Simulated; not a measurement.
Input:

```
CELL_PARAMETERS angstrom
     -0.00774     2.66548     2.67855
      2.70162    -0.02414     2.69495
      2.66054     2.64080     0.01694
ATOMIC_POSITIONS crystal
  Te 0.00000 0.00000 0.00000
  O  0.25059 0.25215 0.24758
  O  0.74941 0.74785 0.75242
```

The cell is a slightly strained, hypothetical fluorite-type TeO2, not the structure of real TeO2 (paratellurite). No spin polarisation.

The values are results of r2SCAN (PAW; 500 eV plane waves; no spin-orbit coupling), not measurements. Γ-centred 11×11×11 mesh, Fermi–Dirac width 0.05 eV.

### Question
Predict the pressure and band gap.

### Answer
* **Pressure**: -16.4 kbar
* **Band gap**: 0.96 eV

Spin-orbit coupling is missing from the scalar runs, and it is large for Te. Gaps are read on the SCF mesh and a high-symmetry path. No symmetry-breaking start was tried, so stability is untested.
